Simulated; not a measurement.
Starting geometry of a relaxation of a model of amorphous C₅₂Si₆B₆, as a machine-learned potential (CHGNet) left it. It is a model cell: composition and starting density were chosen by hand, and all elements were melted together.

```
B3C26Si3
1.0
    8.65157     0.00000     0.00000
    0.00000     8.65157     0.00000
    0.00000     0.00000     8.65157
C Si B
52 6 6
Direct
  0.54671   0.89959   0.62759
  0.92166   0.04091   0.78638
  0.89827   0.39864   0.28909
  0.47133   0.80092   0.27893
  0.67297   0.33164   0.91795
  0.07176   0.37970   0.25154
  0.12546   0.24097   0.81809
  0.58217   0.36273   0.37995
  0.81963   0.92459   0.03203
  0.46021   0.04258   0.60060
  0.32423   0.72452   0.18021
  0.68583   0.43313   0.48295
  0.64113   0.78467   0.22890
  0.73491   0.72889   0.69476
  0.37054   0.04433   0.01492
  0.83455   0.51559   0.81845
  0.41509   0.37368   0.40650
  0.71055   0.87137   0.11279
  0.83394   0.98739   0.65847
  0.33211   0.23539   0.44513
  0.00920   0.65688   0.64821
  0.43011   0.14611   0.72679
  0.91484   0.03116   0.51699
  0.08829   0.05196   0.00517
  0.01810   0.14953   0.55582
  0.42151   0.98926   0.30392
  0.05764   0.48767   0.00298
  0.83272   0.49001   0.41773
  0.61274   0.63759   0.64971
  0.90345   0.46479   0.95397
  0.41563   0.08478   0.44862
  0.63564   0.47634   0.64242
  0.63655   0.28995   0.24241
  0.03017   0.15103   0.72480
  0.78434   0.33606   0.18610
  0.34111   0.52494   0.45073
  0.43863   0.07850   0.15859
  0.10829   0.22119   0.98142
  0.10534   0.35269   0.08259
  0.29529   0.50885   0.62384
  0.22169   0.96587   0.00524
  0.70312   0.88689   0.66967
  0.56179   0.22575   0.97239
  0.48246   0.74050   0.60023
  0.93184   0.99761   0.94719
  0.00603   0.71812   0.32902
  0.79464   0.36296   0.02591
  0.54839   0.19964   0.13515
  0.27864   0.69213   0.86022
  0.45774   0.12725   0.89035
  0.87492   0.65094   0.73749
  0.70113   0.42441   0.78260
  0.28613   0.30125   0.68641
  0.12703   0.22501   0.39136
  0.18560   0.58407   0.29510
  0.80422   0.66967   0.30113
  0.24864   0.86241   0.33897
  0.99946   0.94105   0.33983
  0.26012   0.78288   0.01722
  0.16916   0.61746   0.71270
  0.41191   0.69985   0.43096
  0.36082   0.65446   0.71234
  0.94888   0.62812   0.47704
  0.14736   0.61264   0.93378
```

Level of theory: PBE, scalar-relativistic without spin-orbit coupling (plane waves to 420 eV, PAW). Sampling: one k-point at (1/4, 1/4, 1/4); Fermi-Dirac width 0.05 eV; no spin polarisation. The cell is held.

Cut-offs for bonds: C-C 1.72 Å, C-Si 2.28 Å, C-B 1.92 Å, Si-Si 2.74 Å, Si-B 2.40 Å, B-B 2.04 Å.

Problem. What does the relaxation do?

Solution. The energy falls by 73 meV/atom in 17 steps, and the largest force component goes from 2.88 to 0.026 eV/Å. Self-consistency was reached. Stress components of up to 3.7 GPa stay. Mean coordination at one set of cut-offs (metal atoms count anions alone where O, N, F or Cl are present): C 3.19 to 3.17, Si 4.50 to 4.67, B 4.17 to 3.83. A later run seeded with moments lost them.

Problem. Which 6 atoms move most, and how (Å, apart from the cell's own change and a common shift)?

Solution. 
| atom | dx | dy | dz |
|---|---|---|---|
| C4 | 0.12 | -0.80 | -0.25 |
| B64 | 0.22 | -0.39 | -0.25 |
| Si58 | 0.31 | -0.10 | 0.36 |
| C13 | 0.02 | -0.39 | -0.23 |
| Si57 | 0.44 | -0.02 | -0.04 |
| C26 | -0.11 | 0.40 | 0.02 |
